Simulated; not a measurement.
All values below come from PBE (plane waves to 420 eV, PAW).

Plane-averaged electrostatic potential energy along the normal, in eV from the Fermi level, for the (0001) surface of CoSn in its 1x1 cell (cut with top plane 3 Co + Sn, bottom plane 2 Sn), outermost plane spacing 2.12 Å in the ideal cut:

```
z (Å)  V (eV)
-----  ------
3.81     4.35
4.11     4.35
4.69     4.35
4.99     4.34
5.57     4.29
5.87     4.22
6.16     4.07
6.75     3.07
7.04     1.67
7.63    -2.94
7.92    -1.95
8.21    -1.34
8.80    -3.31
9.09    -1.62
9.68    -6.14
9.97   -11.43
10.27  -14.27
10.85   -9.10
11.15   -3.18
11.73   -2.98
12.03   -3.17
12.32   -1.72
12.91   -3.34
13.20   -2.90
13.79   -3.77
14.08   -9.49
14.67  -14.23
14.96  -11.32
15.25   -5.77
15.84   -2.24
16.13   -3.52
16.72   -1.50
17.01   -2.70
17.31   -3.45
17.89   -2.05
18.19   -6.78
18.77  -14.39
19.07  -13.10
19.36   -8.49
19.95   -1.51
20.24   -3.16
20.83   -1.67
21.12   -1.96
21.41   -3.39
22.00   -1.43
22.29   -4.15
22.88  -13.74
23.17  -14.15
23.47  -11.00
24.05   -1.56
24.35   -2.34
24.93   -2.31
25.23   -1.51
25.52   -2.80
26.11   -1.81
26.40   -2.23
26.99  -12.32
27.28  -14.41
27.57  -12.92
28.16   -2.78
28.45   -1.59
29.04   -3.02
29.33   -1.59
29.63   -2.06
30.21   -2.61
30.51   -1.34
31.09  -10.13
31.39  -13.86
31.97  -10.73
32.27   -5.09
32.56   -1.55
33.15   -3.48
33.44   -2.17
34.03   -2.61
34.32   -2.92
34.61   -1.12
35.20   -7.75
35.49  -13.73
36.08  -10.68
36.37   -5.30
36.67   -1.35
37.25    3.04
37.55    3.88
38.13    4.46
38.43    4.55
38.72    4.59
39.31    4.62
39.60    4.62
40.19    4.63
40.48    4.63
```

Slab: 42 atoms, Co21Sn21, 27.5 Å thick at the start; k 8x8x1, smearing 0.1 eV, dipole-corrected; all atoms relaxed; start symmetry kept, larger cells not searched; no spin (magnetic order not tried), no spin-orbit, no U.

The vacuum level lies 4.63 eV above the Fermi level over the top face and 4.35 eV above it under the bottom face.
